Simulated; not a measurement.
monolayer 1H MoS2: the defect H_S

All values below come from PBE, PAW (plane waves to 420 eV). Set-up: 48-site cell; 3×3×1 Γ-centred k-points; start: the S site; energies good to tenths of an eV.

Neighbours after relaxation, in Å: of the H atom: Mo 2.02, Mo 2.02, Mo 2.09, S 2.54.

Formation energies E_f are those of the neutral cell. Chemical conditions: S-rich (Δμ(S) = 0.00 eV, Δμ(H) = -0.15 eV, bounded by H2S molecule; only phases computed here count, gases as isolated molecules at 0 K). Reference phases: H: H2 molecule in a box, S: S8 molecule in a box.

```
charge  moment (μB)  point group  largest move off a lattice site (Å)  E_f, S-rich (eV)
------  -----------  -----------  -----------------------------------  ----------------
0               1.0           Cs                                 0.68              2.62
```

Point groups are those of the whole cell at tolerances of 0.03 and 0.1 Å ("near" where only the looser one holds); none is given for unsettled states.

All states together cost roughly 10 core-hours.
